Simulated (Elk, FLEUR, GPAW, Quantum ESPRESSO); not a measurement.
PrN (Fm-3m, 2 atoms in the cell) computed with different codes at matched settings

Self-consistent single point.

```
PrN
1.0
    0.00000     2.60663     2.60663
    2.60663     0.00000     2.60663
    2.60663     2.60663     0.00000
Pr N
1 1
Direct
  0.50000   0.50000   0.50000
  0.00000   0.00000   0.00000
```
Moments meant for the start (each program seeds them in its own way; μB, in the order of the atoms Pr N): 2.0 0.0.

All programs got the same cell, k-point mesh and kind of occupations, and the same starting moments (in Elk's words: spinpol = true; swidth = 0.00499791 Ha); potentials, basis and cutoffs are each program's usual ones.

```csv
code,model,size of the net moment (μB/atom),cutoff
Elk,"LDA (PW92), all-electron FP-LAPW, Elk's shipped species files, APW+lo basis with extra local orbitals",0.95,rgkmax 7.5
GPAW,"LDA (Perdew-Wang 92), GPAW PAW datasets LDA (gpaw-data 1.0.1)",0.00,950 eV
Quantum ESPRESSO,"LDA (PZ), SSSP 1.1.2 efficiency (PBE) pseudopotentials",0.94,50 Ry
FLEUR,"LDA (Vosko-Wilk-Nusair), all-electron FLAPW (FLEUR), scalar-relativistic valence",0.95,Kmax 3.8 1/bohr
```

The spread over the programs that give each value: size of the net moment within 0.95 μB/atom.

The starting cell comes from a database of computed structures (which also holds hypothetical and non-ambient phases and stackings), without a prior relaxation at this level. On Elk's run: Spin-orbit coupling is off. With one magnetic atom in the cell only a parallel order is possible. With U or open f shells several self-consistent states can exist. The f electrons are in the valence without U or exact exchange, which can misplace them near the Fermi level. Spin-orbit terms, which matter for f shells, are left out. Values depend on the basis (sphere radii, cutoffs, local orbitals), which need not be converged.

Q: Why do the programs differ, and what cannot be compared?

A: The large difference is one of magnetic state: GPAW's run ended non-magnetic, the others ferromagnetic, so its moment can't be compared with theirs as a measure of potentials or basis. GPAW's run lost its starting moment, and no second start was tried to see which state lies lower in GPAW. The small differences among the other three can come from the potentials, where these differ, and from what each basis and cutoff leave unconverged. The zero of total energies and Fermi levels follows the potentials and each program's conventions, so they are not compared here. Elk and FLEUR treat all electrons, but the usual bases taken here (sphere radii, linearisation, local orbitals, empty states) were not tested for convergence, so the values are no reference for the others. The same LDA comes in different parametrisations, which differ slightly. Site moments depend on each program's spheres or projections; the total moment of the cell does not.

Left out of this page: unnamed code (with a known weakness of the program).
